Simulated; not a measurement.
Start of a relaxation of BP-ML on BP-ML (BP-ML is planar boron phosphide; facing B atop P and P atop B, held by symmetry; BP-ML a predicted or substrate-bound sheet, here free):

```xyz
4
Lattice="3.2058 0.0000 0.0000 -1.6029 2.7763 0.0000 0.0000 0.0000 21.3500" Properties=species:S:1:pos:R:3 pbc="T T T"
B      0.0000     1.8509     9.0000
P      1.6029     0.9254     9.0000
B      1.6029     0.9254    12.3500
P      0.0000     1.8509    12.3500
```

Level of theory: PBE+D3(BJ) (plane waves to 420 eV, PAW). Scalar-relativistic, without spin–orbit coupling. Its k-point mesh 12×12×1, Fermi–Dirac width 0.01 eV. A dipole correction is on.

Held fixed: the whole cell; free forces relaxed under 0.012 eV/Å.

Q: What does it relax into, and how much energy is released?

A: The energy falls by 0.084 eV, and the end has space group P-3m1, which the start had and the run cannot lower; the largest move of an atom within the cell is 0.274 Å (B1).

```xyz
4
Lattice="3.2058 0.0000 0.0000 -1.6029 2.7763 0.0000 0.0000 0.0000 21.3500" Properties=species:S:1:pos:R:3 pbc="T T T"
B      0.0000     1.8509     8.7261
P      1.6029     0.9254     8.7263
B      1.6029     0.9254    12.6239
P      0.0000     1.8509    12.6237
```
